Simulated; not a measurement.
Starting geometry of a relaxation of a model of amorphous Ni₂₄Si₂₄, as a machine-learned potential (CHGNet) left it. It is a model cell: composition and starting density were chosen by hand, and all elements were melted together.

```
NiSi
1.0
    8.39451     0.00000     0.00000
    0.00000     8.39451     0.00000
    0.00000     0.00000     8.39451
Ni Si
24 24
Cartesian
  2.64745   0.54692   4.03044
  0.71384   0.43532   7.72628
  4.05531   0.69182   7.54889
  1.50305   8.20090   1.95115
  6.51648   0.86089   2.57801
  7.65866   4.99460   6.90160
  3.34796   3.00212   4.99901
  3.41951   5.31691   7.97705
  5.41309   6.66201   2.68505
  7.52303   3.05517   3.58885
  1.18308   6.73233   4.18381
  1.59824   3.85243   6.68949
  5.06401   4.70248   6.06248
  2.38313   7.64629   6.24091
  6.26169   6.81760   5.17136
  7.85774   1.86632   5.79422
  2.24260   3.65871   0.93736
  5.03655   2.99452   2.98575
  0.26625   2.01014   1.53578
  7.42836   5.80616   1.21142
  4.03154   0.35356   1.76258
  6.06227   2.81820   7.46903
  6.69554   7.28476   7.62952
  2.39338   4.67544   3.31466
  3.70703   3.01887   7.25962
  7.59381   7.14245   3.26532
  3.10832   6.87558   2.94778
  0.42535   4.32841   2.22613
  0.37406   4.55268   4.84658
  4.90860   0.10262   3.99445
  6.10296   4.89215   3.94217
  2.94218   2.42583   2.80134
  1.75756   1.51025   5.84984
  8.38273   2.73773   7.78913
  0.98757   5.35143   8.38881
  4.47936   6.91494   6.64348
  4.17569   4.84736   1.82238
  2.61716   7.36574   0.15645
  5.75117   5.13879   8.25420
  2.82200   5.37886   5.42449
  7.84550   8.03886   1.01853
  0.13842   7.06141   6.24011
  5.72152   2.74703   5.13052
  0.31322   1.03055   3.72966
  2.40480   1.50232   0.53590
  6.03242   0.55437   6.19280
  5.83664   0.85820   0.42391
  6.56503   3.08724   1.36156
```

Level of theory: PBE, scalar-relativistic without spin-orbit coupling (plane waves to 420 eV, PAW). Sampling: one k-point at (1/4, 1/4, 1/4); Fermi-Dirac width 0.1 eV; no spin polarisation. The cell may change its volume and shape.

Neighbours within Ni-Ni 3.04 Å, Ni-Si 2.76 Å, Si-Si 2.74 Å count as bonded.

Q: What does the relaxation do?

A: The energy falls by 48 meV/atom in 23 steps, and the largest force component goes from 0.79 to 0.015 eV/Å. The run converged. The volume changes by +0.4 %, to 593.8 Å³ (the energy change holds a step of up to some meV/atom where a fresh plane-wave basis is taken at the new cell). Stress components of up to 0.1 GPa stay. Mean coordination at one set of cut-offs (metal atoms count anions alone where O, N, F or Cl are present): Ni 9.83 to 10.38, Si 7.83 to 8.21.

Q: Which 6 atoms move most, and how (Å, apart from the cell's own change and a common shift)?

A: 
```json
[
 {"atom": "Si47", "dx": "-0.21", "dy": "0.63", "dz": "0.36"},
 {"atom": "Ni24", "dx": "0.67", "dy": "-0.08", "dz": "-0.01"},
 {"atom": "Si48", "dx": "0.24", "dy": "0.62", "dz": "-0.04"},
 {"atom": "Ni18", "dx": "-0.11", "dy": "0.02", "dz": "-0.53"},
 {"atom": "Si43", "dx": "-0.06", "dy": "-0.35", "dz": "-0.40"},
 {"atom": "Si28", "dx": "0.28", "dy": "0.25", "dz": "0.29"}
]
```
